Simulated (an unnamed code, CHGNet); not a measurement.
## Lattice constant a of Sr₂Sb (I4/mmm, No. 139) at several levels of theory

No measured value is used here.

```csv
level (code),value (Å)
CHGNet-r²SCAN,5.057
LDA (unnamed code),4.878
PBE (unnamed code),5.056
PBE-D4 (unnamed code),4.989
r²SCAN+rVV10 (unnamed code),(withheld)
```

Q: What belongs in the gaps?

A: 
- r²SCAN+rVV10 (unnamed code), value (Å): 5.008

PBE-D4: a distance lies near a switch of the dispersion term, which can move the cell. The unnamed code's density-functional and Hartree–Fock values are scalar-relativistic unless marked +SOC, with PAW data made under PBE.

Machine-learned potentials (CHGNet-r²SCAN) are trained on DFT data: a solid inside that data is no test of them.
